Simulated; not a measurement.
Pd: stress against strain

Pd (fcc, Fm-3m, 15.355 Å³/atom at rest) under an equal strain ε in the (001) plane with the normal axis free, as in a coherent film. PBE in a plane-wave DFT program (PAW, default set), 420 eV, 29×29×29 Γ-centred mesh, Fermi-Dirac smearing 0.10 eV; ions are relaxed within the symmetry of each cell. Stress is positive for a compressed cell.

Here s stands for strain and y for stress xx.

```
strain (%)  stress xx (GPa)
----------  ---------------
-1.50                  2.29
-1.00                  1.46
-0.50                  0.69
0.00                   0.00
0.50                  -0.63
1.00                  -1.19
1.50                  -1.70
3.00                      ?
```

Question: Fit y against s with a straight line, and predict the withheld value at s = 3.00.

Answer: Means: s 0, y 0.131. About the means, the sum of products is -9.2950 and the sum of squares of s is 7.0000; the slope is their ratio. Least squares gives y = 0.131 - 1.3279·s. Residuals (row less fit): 0.167, 0.001, -0.105, -0.131, -0.097, 0.007, 0.161; standard error 0.135 (degrees of freedom: 5). The slope gives the biaxial elastic modulus of this plane = 133 ± 5 GPa. At the withheld row, y = 0.131 - 1.3279 × 3.0 = -3.853 GPa. The calculation gives -2.87 GPa, 0.983 GPa above the prediction (19.1 % of the range of y in the table). The row lies outside the fitted rows, so this is an extrapolation. From the scatter of the fitted rows alone, a prediction at this place has a standard error of 0.211 GPa, so the miss is 4.7 times that.

One order more, fitted to all 13 runs of the series, follows each within 0.04, so the miss is the next term of a smooth law. In a metal these values are sensitive to mesh and smearing; energies are taken to zero smearing, stresses follow the free energy. Rows are the converged runs of the series near zero and its far end; series whose fitted rows scatter by over a few per cent of the range, as at a crossing or softening among them, aren't shown in this form. Most that stay on the fit to the last digits aren't either.
